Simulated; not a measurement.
A computed series for GaN: alloy series

Consider GaN in the zinc blende structure (space group F-43m, No. 216).

```xyz
2
Lattice="0.0000 2.2743 2.2743 2.2743 0.0000 2.2743 2.2743 2.2743 0.0000" Properties=species:S:1:pos:R:3 pbc="T T T"
N      3.4114     3.4114     3.4114
Ga     0.0000     0.0000     0.0000
```

The other end (x = 1) is AlN in the zinc blende structure (space group F-43m, No. 216): 10.67 Å³/atom, gap 3.31 eV; this end may not be an ambient phase.

Al replaces a fraction x of Ga; each row is one arrangement (x, atoms in the cell, starting space group or random), fully relaxed.

Computed with plane-wave PAW DFT at the PBE level (unnamed code 420 eV), no SOC.

Candidates:
(a) x(Al) = 0.5, 8 atoms, Pmn2_1
(b) x(Al) = 0.25, 8 atoms, Pmm2
(c) x(Al) = 0.75, 8 atoms, I-42m
(d) x(Al) = 0.5, 8 atoms, R3m
(e) x(Al) = 0.333, 6 atoms, Imm2

For the base:

Band gap: 1.54 eV

Question: Order them by band gap, highest first.

Answer: (c) x(Al) = 0.75, 8 atoms, I-42m (3.30 eV), (a) x(Al) = 0.5, 8 atoms, Pmn2_1 (2.53 eV), (d) x(Al) = 0.5, 8 atoms, R3m (2.38 eV), (e) x(Al) = 0.333, 6 atoms, Imm2 (2.27 eV), (b) x(Al) = 0.25, 8 atoms, Pmm2 (2.06 eV)

Each cell is one ordered arrangement of few atoms, which overstates ordering effects compared with a random alloy. Whether these cells are dynamically stable was not tested. This is not the structure that GaN has at room temperature and ambient pressure. This is not the structure that AlN has at room temperature and ambient pressure.
